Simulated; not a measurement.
# Effective masses and thermopower of GaAs (R3m)

```
GaAs
1.0
    0.03906     2.82845     2.82845
    2.82845     0.03906     2.82845
    2.82845     2.82845     0.03906
Ga As
1 1
Direct
  0.00099   0.00099   0.00099
  0.24901   0.24901   0.24901
```

Method: PBE with spin-orbit coupling, rigid bands (plane waves, PAW). Condition of this run: biaxial stress in (111) of 2.4 GPa (compression positive) (the target of the relaxation). Geometry: cell and atoms relaxed with PBEsol, then loaded as said.

- band gap: 0.48 eV
- electron conductivity mass (300 K, dilute): 0.044 mₑ
- hole conductivity mass (300 K, dilute): 0.29 mₑ
- effective density of states N_c (300 K): 2.1e17 cm⁻³
- effective density of states N_v (300 K): 3.9e18 cm⁻³
- density-of-states mass, electrons: 0.041 mₑ
- density-of-states mass, holes: 0.29 mₑ
- Seebeck coefficient, n-type 1e19 cm⁻³, 300 K: -59 μV/K
- Seebeck coefficient, p-type 1e19 cm⁻³, 300 K: 204 μV/K

Rigid bands; masses and Seebeck coefficients take one relaxation time τ for all states and one kind of carrier; polarons and phonon drag are left out. Geometry: cell and atoms relaxed with PBEsol.
